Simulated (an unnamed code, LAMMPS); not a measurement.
## Random Si-Ge alloy, 4x4x4 cubic cells, lattice parameter by Vegard's rule

Cell 22.84 × 22.84 × 22.84 Å, Si89Ge423, 512 atoms. Prepared with Tersoff's 1989 multicomponent potential (SiCGe.tersoff) (LAMMPS): minimisation of the atoms in this fixed cell, which is under 3.5 GPa of tension by this potential and 0.3 GPa by PBE. 

That structure was relaxed on with PBE, support functions at accuracy medium on the grid of 370 eV in the unnamed code. Basis: localised support functions (accuracy medium) on a full density matrix. k-points: zone centre alone; occupations: Fermi-Dirac, 0.020 eV; spin polarisation not allowed. Scalar-relativistic, no spin-orbit coupling.

**Question.** What does DFT change in the classical structure?

**Answer.** The energy falls by 0.4 meV an atom over 2 steps; atoms move by 0.014 Å root mean square, 0.03 Å at most.
| quantity | classical minimum | after DFT steps |
|---|---|---|
| 4-fold atoms (%) | 100.0 | 100.0 |
| spread of bond angles (°) | 0.7 | 1.0 |
